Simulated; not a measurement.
BH3 on beta-cristobalite SiO2(111) with single silanols

The slab is beta-cristobalite SiO2(111) with single silanols, 2x2 cell, lowest Si atoms H-capped and held; cell 10.3 x 10.3 Å at 60°; in-plane lattice constant set by hand; about 7 Å thick over the host's atoms, 24 atoms held. Method: PBE-D3(BJ) (plane waves to 420 eV, PAW). k mesh 1 x 1 x 1. The slab states were run without spin polarisation. Results hold for this slab, coverage and mesh. Barriers come from a climbing-image nudged elastic band between relaxed ends, or a saddle search from its top (force threshold 0.05 eV/Å), without zero-point or thermal terms. The saddle order is not shown. The ends were relaxed from one prepared geometry each.

1. BH3 exchanges a ligand with a surface O-H group and H2 forms: barrier 0.81 eV forward and 1.27 eV back, reaction energy between the relaxed ends -0.45 eV (the top comes from a converged saddle search; the band it started from was unfinished, so it doesn't settle whether the path has further minima after the top). Moving H2 into the gas changes the energy by +0.08 eV.
2. H2O attacks the fragment of BH3 (once exchanged) and H2 forms, starting from the surface left by an earlier step (BH3 exchanges a ligand with a surface O-H group and H2 forms), after H2 has left: barrier 1.12 eV forward and 1.74 eV back, reaction energy -0.62 eV. The reagent first adsorbs with -0.79 eV. Moving H2 into the gas changes the energy by +0.10 eV.

A negative sign marks an exothermic change. Adsorption energies are against the free molecule and the surface state that the step starts from.

Here BH3 is the monomer. The cristobalite slab is an idealised model of a hydroxylated silica surface, not a relaxed bulk phase.
